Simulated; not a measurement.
## A computed series for BeSe: response to strain

Take BeSe in the zinc blende structure (space group F-43m, No. 216; a = 5.178 Å) as the base. Axes: x, y, z lie along the cube axes.

Strains are applied to the cell and any free atomic positions relax; under biaxial strain the out-of-plane vector relaxes too.

Calculations: PBE (PAW, scalar-relativistic without spin-orbit coupling).

Candidates:
(a) biaxial strain +3.68 %, plane normal [111], relaxed out of plane
(b) biaxial strain +0.66 %, plane normal [111], relaxed out of plane
(c) biaxial strain −0.62 %, plane normal [001], relaxed out of plane
(d) biaxial strain −1.21 %, plane normal [001], relaxed out of plane

Order them by out-of-plane strain, lowest first.

(a) biaxial strain +3.68 %, plane normal [111], relaxed out of plane (-1.35 %), (b) biaxial strain +0.66 %, plane normal [111], relaxed out of plane (-0.25 %), (c) biaxial strain −0.62 %, plane normal [001], relaxed out of plane (+0.47 %), (d) biaxial strain −1.21 %, plane normal [001], relaxed out of plane (+0.92 %)

No phonon test of stability was made.
